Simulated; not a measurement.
For HfSiO4 (I4₁/amd, No. 141, 12 atoms in the cell; start mp-4609), PBEsol (PAW) gives:

| Property | Value |
|---|---|
| lattice constant a | 6.582 Å |
| lattice parameter c | 5.966 Å |
| formation enthalpy | -3.245 eV/atom |

Task: What does r²SCAN (plane waves, PAW) give for the same quantities?

Result: 
- lattice constant a: 6.582 Å (is nearly the same)
- lattice parameter c: 5.972 Å (goes up by 0.1 %)
- formation enthalpy: -3.451 eV/atom (moves by -0.206 eV/atom)

Changes are worked out from the printed values.

Unless a cell is named, each level is at its own relaxed cell (PBEsol 10.77, r²SCAN 10.78 Å³/atom).

Levels without +SOC leave out spin–orbit coupling, which shifts energies and cells of such heavy elements.

Caveats: the relaxation could not lower the start's symmetry, so the cell can be a saddle point above a distorted one (PBEsol, r²SCAN). The program's density-functional and Hartree–Fock values are scalar-relativistic unless marked +SOC, with PAW data made under PBE.

A start named mp-… is a Materials Project structure, which need not be a measured phase.

The program is an electronic-structure code.
